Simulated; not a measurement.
System: cubic perovskite RbZnF3. Method: r²SCAN+rVV10 (PAW).

Run with plane-wave cutoff 560 eV, 8×8×8 k mesh, Fermi–Dirac smearing 0.01 eV, scalar-relativistic PAW data made under PBE.

Cell (relaxed at this level):

```cif
data_F3RbZn
_chemical_formula_sum 'Rb1 Zn1 F3'
_space_group_name_H-M_alt 'Pm-3m'
_space_group_IT_number 221
_space_group_name_Hall '-P 4 2 3'
_cell_length_a 4.08602
_cell_length_b 4.08602
_cell_length_c 4.08602
_cell_angle_alpha 90.000
_cell_angle_beta 90.000
_cell_angle_gamma 90.000
loop_
_atom_site_label
_atom_site_type_symbol
_atom_site_symmetry_multiplicity
_atom_site_Wyckoff_symbol
_atom_site_fract_x
_atom_site_fract_y
_atom_site_fract_z
_atom_site_occupancy
Rb1 Rb 1 a 0.00000 0.00000 0.00000 1
Zn1 Zn 1 b 0.50000 0.50000 0.50000 1
F1 F 3 c 0.00000 0.50000 0.50000 1
```

Problem. Predict the bulk modulus B0, band gap, smallest direct gap on the k points sampled and pressure derivative B′ of the bulk modulus.

Solution. 
* **bulk modulus B0**: 87.4 GPa
* **band gap**: 4.66 eV
* **smallest direct gap on the k points sampled**: 6.31 eV
* **pressure derivative B′ of the bulk modulus**: 4.7

Spin–orbit coupling is not included.

Static lattice: no zero-point or thermal effects.

The result took about 110 core-seconds (a rough figure).
